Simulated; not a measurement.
**A computed series for Au: response to strain**

Consider Au in the fcc (Cu type) structure (space group Fm-3m, No. 225; relaxed with 0.1 eV smearing).

```yaml
crystal:
  lattice:
    - [0.00000, 2.02383, 2.02383]
    - [2.02383, 0.00000, 2.02383]
    - [2.02383, 2.02383, 0.00000]
  atoms:
    - { symbol: Au, position: [0.00000, 0.00000, 0.00000] }
```

Cartesian axes are those of the cell as printed.

Strains are applied to the cell and any free atomic positions relax.

Computed with LDA, PAW, 420 eV (without spin-orbit coupling).

Candidates:
(a) uniaxial strain ε_zz = −3.00 %
(b) uniaxial strain ε_zz = −2.50 %
(c) uniaxial strain ε_zz = +1.00 %

Notes on the quantities. energy relative to the base: free energy F.

Order them by energy relative to the base, lowest first.

(c) uniaxial strain ε_zz = +1.00 % (+1.1 meV/atom), (b) uniaxial strain ε_zz = −2.50 % (+7.3 meV/atom), (a) uniaxial strain ε_zz = −3.00 % (+11 meV/atom)

Whether these cells are dynamically stable was not tested.
